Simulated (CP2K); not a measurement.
## Convergence study of the k-point mesh for Ge (R-3m, 2 atoms in the cell)

```
CELL_PARAMETERS angstrom
      4.02081     0.00000     0.00000
      2.01041     3.48213     0.00000
      2.01041     1.16071     3.28298
ATOMIC_POSITIONS crystal
  Ge 0.00508 0.00508 0.00508
  Ge 0.25000 0.25000 0.25000
```

Computed with PBE, GPW, DZVP-MOLOPT-SR-GTH basis, GTH-PBE potentials (GTH_POTENTIALS) in CP2K 2026.2.

Base settings: CUTOFF = 400 Ry; REL_CUTOFF = 50 Ry; SMEAR/METHOD = FERMI_DIRAC; ELECTRONIC_TEMPERATURE = 116.05 K; KPOINTS/SCHEME = MONKHORST-PACK 7 7 7; XC_FUNCTIONAL = PBE; Ge/BASIS_SET = DZVP-MOLOPT-SR-GTH; Ge/POTENTIAL = GTH-PBE-q4; METHOD = GPW; EPS_DEFAULT = 1e-10.

Moved along: GAMMA_CENTERED.

The second cell is the first with its lattice scaled by 0.98.

Only quantities that move along the ladder and can be compared are tabulated.

The starting cell has typed, rounded lattice constants, without a prior relaxation at this level. Its lattice was rescaled by up to half a per cent. One atom was moved a little off its site on purpose. Values carry the incompleteness of an atom-centred basis. In the base run, with a pressure of about 3 GPa the cell is away from its equilibrium volume at this level.

Steps (KPOINTS/SCHEME): MONKHORST-PACK 2 2 2; MONKHORST-PACK 3 3 3; MONKHORST-PACK 4 4 4; MONKHORST-PACK 5 5 5; MONKHORST-PACK 6 6 6; MONKHORST-PACK 7 7 7; MONKHORST-PACK 8 8 8; MONKHORST-PACK 9 9 9; MONKHORST-PACK 10 10 10; MONKHORST-PACK 11 11 11; MONKHORST-PACK 13 13 13; MONKHORST-PACK 14 14 14; MONKHORST-PACK 16 16 16; MONKHORST-PACK 18 18 18; MONKHORST-PACK 20 20 20.

Problem. What is the coarsest KPOINTS/SCHEME that holds the energy of the compressed cell less the first within 2 meV/atom of the last step, with all finer ones?

Solution. MONKHORST-PACK 5 5 5; the step before is off by 5.3 meV/atom.

Problem. What is the coarsest KPOINTS/SCHEME that holds the pressure within 0.1 GPa of the last step, with all finer ones?

Solution. MONKHORST-PACK 7 7 7; the step before is off by 0.20 GPa.

Problem. What is the coarsest KPOINTS/SCHEME that holds the forces within 0.005 eV/Å of the last step, with all finer ones?

Solution. MONKHORST-PACK 11 11 11; the step before is off by 0.006 eV/Å.

| KPOINTS/SCHEME | free energy less the last step's (meV/atom) | energy of the compressed cell less the first (meV/atom) | pressure (GPa) | largest difference of a force vector from the last step's (eV/Å) |
|---|---|---|---|---|
| MONKHORST-PACK 2 2 2 | 1470.55 | 127.23 | 18.55 | 1.218 |
| MONKHORST-PACK 3 3 3 | 387.49 | 65.50 | 6.55 | 0.122 |
| MONKHORST-PACK 4 4 4 | 129.96 | 53.70 | 4.66 | 0.164 |
| MONKHORST-PACK 5 5 5 | 51.42 | 49.26 | 3.71 | 0.029 |
| MONKHORST-PACK 6 6 6 | 22.36 | 48.55 | 3.57 | 0.044 |
| MONKHORST-PACK 7 7 7 | 10.82 | 48.14 | 3.45 | 0.023 |
| MONKHORST-PACK 8 8 8 | 5.49 | 48.20 | 3.41 | 0.015 |
| MONKHORST-PACK 9 9 9 | 3.00 | 48.21 | 3.39 | 0.009 |
| MONKHORST-PACK 10 10 10 | 1.68 | 48.28 | 3.38 | 0.006 |
| MONKHORST-PACK 11 11 11 | 0.99 | 48.31 | 3.37 | 0.003 |
| MONKHORST-PACK 13 13 13 | 0.36 | 48.37 | 3.37 | 0.001 |
| MONKHORST-PACK 14 14 14 | 0.22 | 48.39 | 3.36 | 0.000 |
| MONKHORST-PACK 16 16 16 | 0.08 | 48.41 | 3.36 | 0.001 |
| MONKHORST-PACK 18 18 18 | 0.03 | 48.42 | 3.36 | 0.000 |
| MONKHORST-PACK 20 20 20 | 0.00 | 48.42 | 3.36 | 0.000 |

The energy difference between the two cells stays within 1 meV/atom of the last step's from MONKHORST-PACK 5 5 5 on, the total only from MONKHORST-PACK 11 11 11 on: much of the error is common to both cells and cancels.
